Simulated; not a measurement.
Input:

```xyz
20
Lattice="5.1342 0.0000 0.0000 0.0000 5.9285 4.6088 0.0000 -2.9642 4.6088" Properties=species:S:1:pos:R:3 pbc="T T T"
Cs    -0.0613     2.9560     5.6161
Li     2.5231    -1.5074     5.1322
Li     0.0198    -0.0032     2.7515
Li     2.5393     1.4490     7.4224
Nb    -0.0063     3.0528     8.9451
Nb     2.5742     1.3688     4.4074
Nb     0.0328    -0.1363     6.7877
Nb     2.5616     4.5697     6.7519
O      4.5146     4.4782     3.3823
O      1.8265    -0.1157     3.5753
O      1.6381     2.6839     3.4489
O      4.1463    -1.5176     3.4632
O      4.1915     1.5318     3.3706
O      1.6730     3.2068     8.1188
O      1.3075     0.9020     5.8736
O      3.6474    -0.1827     1.1235
O      0.5969     1.4718     1.0773
O      2.6073     2.9772     5.7962
O      3.6752     0.2817     5.7258
O      1.0663     5.1398     5.8435
```

Spin-polarised, with starting moments of sign Cs+ Li0 Li0 Li0 Nb0 Nb0 Nb0 Nb0 O+ O0 O+ O0 O+ O0 O+ O0 O0 O+ O0 O+.

All numbers come from PBEsol (plane waves to 420 eV, PAW, spin-orbit coupling left out), earlier PAW set. Settings: 5×4×5 k-points, 0.01 eV Fermi–Dirac smearing. The atoms were relaxed with the cell held at that of relaxed, undoped LiNbO3.

What gap of the supercell does the calculation give?

2.24 eV.

Predict the pressure.

19.4 GPa.

In so small a cell the defect repeats every few ångströms: this is an ordered compound, not a dilute defect. The starting moments died away, as expected for closed-shell ions: Cs+ replaces Li+ without adding a carrier. The cell was made from LiNbO3 (space group R3c, No. 161) by this change: Cs on a Li site. The defect cell is spin-polarised and ends with 0.0 μB.

The program is an electronic-structure code.
